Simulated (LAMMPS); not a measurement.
Pressure dependence of liquid C at 5200 K, from the melt.

Method: classical MD, pair style meam, file SiC.meam (LAMMPS).

```json
[
 {"P (GPa)": "0", "state": "liquid", "volume": "7.76 ± 0.01 Å³/atom", "coordination number": "7.43 (counted to 2.42 Å)", "self-diffusion coefficient of C (not corrected for cell size)": "(2.43 ± 0.08) × 10^-4 cm²/s"},
 {"P (GPa)": "2", "state": "liquid", "volume": "7.567 ± 0.009 Å³/atom", "coordination number": "7.63 (counted to 2.42 Å)", "self-diffusion coefficient of C (not corrected for cell size)": "(2.3 ± 0.1) × 10^-4 cm²/s"},
 {"P (GPa)": "5", "state": "liquid", "volume": "7.380 ± 0.006 Å³/atom", "coordination number": "8.2 (counted to 2.46 Å)", "self-diffusion coefficient of C (not corrected for cell size)": "(2.20 ± 0.04) × 10^-4 cm²/s"}
]
```

Caution: the potential MEAM SiC.meam is made for SiC, not for the elements.

Caution: part of the rise in coordination number from 2 to 5 GPa comes from the longer counting distance (2.46 instead of 2.42 Å).

Caution: at ambient pressure real C sublimes or decomposes before or as it melts, so this liquid is the model's.

Caution: a run this short can hold a crystal over, or a liquid under, the potential's own melting point, which these runs don't give.

Estimate the isothermal bulk modulus at zero pressure. A parabola P(ln V) through the three points gives −dP/d ln V = 60 GPa at zero pressure. This is rough, since a parabola through three points amplifies the statistical errors of the volumes: the volume fluctuations in the run at 0 GPa give 89 ± 13 GPa.

States go by the mean squared displacement: a species diffuses where it passes 1.5 Å², still rises and gives D over 1e-6 cm²/s; a crystal has left its structure where atoms lie 0.35 Å off their sites on average or a cubic box changes its shape by 3 %, or the axial ratios of another lie 8 % off the starting cell's, which the potential's own relaxation can also do.

Errors of D are the spread over four groups of atoms in one short run; a floor of about 5 %, a picked value, is safer.

The ± values are statistical; the model's systematic error is not in them.
